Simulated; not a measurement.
A computed series for PtS2: pressure series

Consider PtS$_{2}$ in the CdI2 type structure (space group P-3m1, No. 164; a = 3.560 Å, c = 4.384 Å; layered).

Cell and atoms are relaxed at each pressure.

Method: plane-wave PAW DFT at the PBEsol-D3(BJ) level (unnamed code 420 eV), no spin-orbit coupling. This level overbinds the layers: c comes out much shorter than in real PtS$_{2}$, and the crystal is a metal here, where the real one is a semiconductor. The volumes and the fitted stiffness belong to this too tightly bound structure.

```tsv
pressure (GPa)	volume per atom (Å³/atom)
-2	16.556
-1	16.267
0	16.037
0.3	15.975
1.5	?
3	15.509
5	15.229
7.5	14.928
10	14.667
```

Fit the third-order Birch–Murnaghan form P(V) = (3B₀/2)[(V₀/V)^(7/3) − (V₀/V)^(5/3)]·[1 + (3/4)(B₀′ − 4)((V₀/V)^(2/3) − 1)] (squares taken in P) to the rows shown and predict the withheld row.

Least squares on the printed values gives V₀ = 16.044 Å³/atom, B₀ = 75.5 GPa, B₀′ = 9.1; this predicts 15.753 Å³/atom, and the run gives 15.750 Å³/atom, 0.003 lower.

Load acts through the strain it causes; cell and atoms are relaxed under it. Stability against distortions was not tested. No other phases were tried under pressure. All final runs are without spin polarisation.
